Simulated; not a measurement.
**How the TO(Γ) frequency of rock-salt TaC moves with the method**

No measured value is used here.

```json
[
 {"level (code)": "LDA", "value (cm⁻¹)": "571", "cell (Å³/atom)": "10.75"},
 {"level (code)": "PBE", "value (cm⁻¹)": "539", "cell (Å³/atom)": "11.21"},
 {"level (code)": "PBEsol", "value (cm⁻¹)": "562", "cell (Å³/atom)": "10.94"}
]
```

Density-functional levels without +SOC have no spin–orbit coupling. Each level is taken at its own relaxed cell. Cutoffs differ between the levels. The program's density-functional and Hartree–Fock values are scalar-relativistic unless marked +SOC, with PAW data made under PBE.

The program is a quantum-chemistry and plane-wave code.
